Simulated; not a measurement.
**Defect calculation: Au_B in zinc-blende BN**

The numbers are results of PBE, PAW (plane waves to 420 eV), not measurements. A supercell of 64 sites (2×2×2 repeats of a cell of 8 atoms) was used; the energies come from a 2×2×2 shifted sampling of its zone. Site at the start: the B site. Energies of charged states are corrected for periodic images (point charge plus alignment at distant sites). Dielectric constants: PBE linear response of the host. Host gap at this level: 4.46 eV. A cell of this size leaves errors of a few tenths of an eV. Levels are measured in PBE's own, too narrow, gap. Spin–orbit coupling is left out, which matters for these heavy elements. Each state is the lowest found from its start.

Charges with a result: +1, 0, −1, −2. Others weren't obtained, and one of them could lie lower, also by skipping a charge.

```csv
charge,moment (μB),largest move off a lattice site (Å),image correction with alignment (eV),above the lowest spin state (eV)
+1†,3.0,0.36,1.21,0.00
0†,2.0,0.38,0.00,0.00
0,not spin-polarised,0.38,0.00,0.18
−1†,1.0,0.39,-0.55,0.00
−2†,not spin-polarised,0.40,-0.46,0.00
```

† Not settled in this cell, so no level is given: charge +1: a large or scattered potential alignment; charge 0: a level filled in part; charge −1: a large or scattered potential alignment; charge −2: a large or scattered potential alignment.

Starting moments that weren't kept: charge +1 began with 1 μB and ended with 3.0.

Flagged in the runs: a doubtful potential alignment.
